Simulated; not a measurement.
## Li on the 1x1 (111) surface of fcc Au (the real clean face reconstructs), one in a 1x1 cell, started at the site 'hollow Au-Au-Au over Au at depth 4.8 Å'

All values below come from PBE (plane waves to 420 eV, PAW).

Slab: 5 atoms, 7.2 Å thick at the start under the adsorbate (thin: gaps and levels are the slab's own); k 12x12x1, smearing 0.1 eV, dipole-corrected; 2 atoms held, the rest relaxed; start symmetry kept, larger cells not searched; no spin, no spin-orbit, no U, no dispersion correction. At the end it is bonded to 3 Au. In PBE it is, or lies within 0.03 eV of, the lowest of the starts that converged.

- adsorption energy against an atom of bcc Li: -0.57 eV
- work function of the top face: 3.44 eV
- change of the work function: -1.68 eV
- change of the step from the bottom to the top vacuum level, against the clean slab: -1.76 eV
- energy released by relaxation: 0.029 eV
- height of the binding atom over the mean of the host atoms within 0.3 Å of the top one: 1.970 Å
- shortest distances from the binding atom to the host atoms of the upper three layers, one per layer (further periodic images not listed): Au at 2.60 Å, Au at 4.75 Å, Au at 6.83 Å
- largest move of a host atom: 0.07 Å
- cost: about 50 core-seconds (a rough figure)

A negative adsorption energy means that the adsorbate is more stable on the surface than in its reference.
